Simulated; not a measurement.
**(Si)5/(GaP)5 zinc blende (110) superlattice on Si**

A (110) superlattice of 5 layers of Si and 5 of GaP (both in the zinc blende type), in-plane lattice that of Si; the cell holds Si10Ga5P5. Offsets are the edge of GaP less that of Si.

Methods: PBE (plane waves to 420 eV, PAW); r2SCAN (plane waves to 500 eV, PAW); HSE06 (plane waves to 420 eV, PAW). Geometries and values that name no level are of the first. No spin–orbit coupling; PBE gaps are too small against experiment. Its k-point mesh 6×5×2, Fermi–Dirac width 0.01 eV. HSE06 ran on meshes of its own (5×4×5); its edges and gaps are taken over the mesh and over extra points off it, mostly where PBE has its edges.

```
Quantity                                                                                          Value
----------------------------------------------------------------------  -------------------------------
period                                                                                          19.44 Å
in-plane lattice vector                                                                         3.869 Å
strain of bulk GaP held on this lattice, in plane and along the normal  -0.63 and -0.70 %, then +0.36 %
PBE gap of the superlattice over the mesh and listed points off it                              0.86 eV
r2SCAN gap of the superlattice over the mesh and listed points off it                           1.06 eV
valence offset, GaP less Si (PBE)                                                              -0.28 eV
conduction offset, GaP less Si (PBE)                                                           +0.66 eV
alignment (PBE)                                                                     type I (straddling)
valence offset, GaP less Si (HSE06 edges on the PBE line-up)                                   -0.37 eV
conduction offset, GaP less Si (HSE06 edges on the PBE line-up)                                +0.72 eV
alignment (HSE06 edges on the PBE line-up)                                          type I (straddling)
valence offset (r2SCAN)                                                                        -0.32 eV
conduction offset (r2SCAN)                                                                     +0.69 eV
alignment (r2SCAN)                                                                  type I (straddling)
```

```
CELL_PARAMETERS angstrom
      3.86904     0.00000     0.00000
      0.00000     5.46735     0.00000
      0.00000     0.00000    19.43912
ATOMIC_POSITIONS crystal
  Si 0.00000 0.98795 0.00016
  Si 0.50000 0.23596 0.99998
  Si 0.50000 0.47935 0.09985
  Si 0.00000 0.72897 0.09869
  Si 0.00000 0.98054 0.19876
  Si 0.50000 0.23028 0.19876
  Si 0.50000 0.47935 0.29768
  Si 0.00000 0.72897 0.29884
  Si 0.00000 0.98795 0.39737
  Si 0.50000 0.23596 0.39755
  Ga 0.50000 0.50708 0.49570
  P  0.00000 0.76496 0.49743
  Ga 0.00000 0.02179 0.59789
  P  0.50000 0.27275 0.59866
  Ga 0.50000 0.52005 0.69876
  P  0.00000 0.77150 0.69876
  Ga 0.00000 0.02179 0.79964
  P  0.50000 0.27275 0.79887
  Ga 0.50000 0.50708 0.90183
  P  0.00000 0.76496 0.90010
```
